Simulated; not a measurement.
Checking a run of the program on the (001) slab of TiC (cut from a parent of space group no. 225; 8 atoms in the cell). The aim is a self-consistent single point with DFT, PBE, plane waves, PAW files.

Cell that was meant: a = 3.0888 Å, b = 4.3683 Å, c = 22.4972 Å, α = 90.00°, β = 90.00°, γ = 135.00°.

Part of the input:

Input:
```yaml
basis:
  ecutwfc: 420.0
kpoints:
  mp_grid: { grid: [1, 1, 1] }
hamiltonian:
  xc: pbe
  pseudopotentials: { paw: { folder: ./paw }, kind: paw }
```

Output, abridged:

```
Pseudopotentials: kind: paw
Pseudopotential: C, paw, valence charge 4
Pseudopotential: Ti, paw, valence charge 12
   [... lines left out ...]
Bands: 40, of which v1, the nominal top of the filled ones, is band 32 counted from 1 (31 counted from 0)
Symmetry: 8 space group operations
k-points: 1
Initial density: superposition of atomic densities (neutral atoms: chi_scale 0, normalization atom)
Initial wavefunctions: pseudopotential atomic-orbital guess
Eigensolver: davidson
Functional: x = pbe(κ = 0.804, μ = 0.2195149727645171), c = pbe(β = 0.06672455060314922)
SCF iter   1: F=—  HF=-10990.601785 eV  |F-HF|=—  |Δ(HF+E_count)|=         —  Δρ=1.46e-1  dr2=1.01e2  ethr=3.10e-3  p=-0.000 e·Å  D=-1.00e-9 V/Å  ΔV_dip=0.00 eV  dr2_dipole=6.93e-3  V_vac-E_F(+/−)=9.93/9.93 eV  ⟨swp⟩=7.0  Hψ=200  notcnv=0
all-band conjugate gradients solve this SCF's bands
efield: sawtooth ramp at fractional position 0.9500 (placed from the atoms, in the widest stretch of the axis that holds none …
   [... lines left out ...]
SCF iter  14: F=—  HF=-10979.662558 eV  |F-HF|=—  |Δ(HF+E_count)|=   4.58e-8  Δρ=6.25e-6  dr2=1.86e-7  ethr=1.83e-9  p=0.000 e·Å  D=1.72e-5 V/Å  ΔV_dip=-0.00 eV  dr2_dipole=5.27e-8  V_vac-E_F(+/−)=6.11/6.11 eV  ⟨swp⟩=3.0  Hψ=57  notcnv=0
SCF iter  15: F=-10979.662558 eV  HF=-10979.662558 eV  |F-HF|=1.31e-8  |Δ(HF+E_count)|=   2.29e-8  Δρ=1.88e-6  dr2=9.24e-9  ethr=1.56e-10  p=0.000 e·Å  D=1.69e-7 V/Å  ΔV_dip=-0.00 eV  dr2_dipole=9.73e-10  V_vac-E_F(+/−)=6.11/6.11 eV  ⟨swp⟩=8.0  [...]
SCF 1 converged in 15 iterations: F = -10979.662558 eV  dr2 = 9.24e-9
Free energy (F): -10979.662558 eV
Internal energy: -10979.182643 eV  (E = F + TS)
E sigma→0 (E₀):  -10979.422601 eV
Entropy (-TS):   -0.479915 eV (-59.989 meV/atom)
Fermi energy:    1.936323 eV
Dipole field:    D = 0.000041 V/Å  (p = 0.000048 e·Å, saw-weighted, corrected)
Work function:   Φ+ = 6.1075 eV   Φ− = 6.1085 eV
Levels:          The Fermi level and band energies are counted from a zero that moves with the ramp; work functions are not
--- Forces (eV/Å), atoms counted from 1 ---
  atom   1  C     -0.00000000     0.00000000    -0.84620254
  atom   2  C      0.00000000     0.00000000     4.39125370
  atom   3  C      0.00000000    -0.00000000    -4.39191308
  atom   4  C     -0.00000000     0.00000000     0.84662695
  atom   5  Ti    -0.00000000    -0.00000000     0.09563443
  atom   6  Ti    -0.00000000     0.00000000    -0.75618736
  atom   7  Ti     0.00000000     0.00000000     0.75666916
  atom   8  Ti     0.00000000     0.00000000    -0.09588904
```

Q: Is anything amiss in this input, and did it matter?

A: The run is not sound. The fault is a single k-point for a small metallic cell. One k-point cannot sample the Fermi surface of a small cell. To fix it, use a converged k-point mesh. The run converged in 15 iterations without an error; against the sound input the free energy goes up by 3.41 eV/atom and the largest force goes from 1.494 to 4.392 eV/Å.

An input that runs soundly differs in these lines (not the only fix; some lines may just follow from the change or write a value another way):
```diff
-  mp_grid: { grid: [1, 1, 1] }
+  mp_grid: { grid: [12, 12, 1] }
```

With that input, the run converged in 13 iterations: free energy E − TS (on the zero of these files) -11006.9245 eV; Fermi level (on the code's own zero) 3.06 eV; largest force (vector length) 1.494 eV/Å (DFT, PBE, plane waves, PAW files).

On the sound input: the starting cell comes from a database of computed structures (which also holds hypothetical and non-ambient phases and stackings), without a prior relaxation at this level. The slab is cut from that crystal, and its faces are unrelaxed. Its lattice was rescaled in the plane by a random factor within 2.5 % of one. Spin polarisation is off. Forces in this geometry exceed 1 eV/Å.
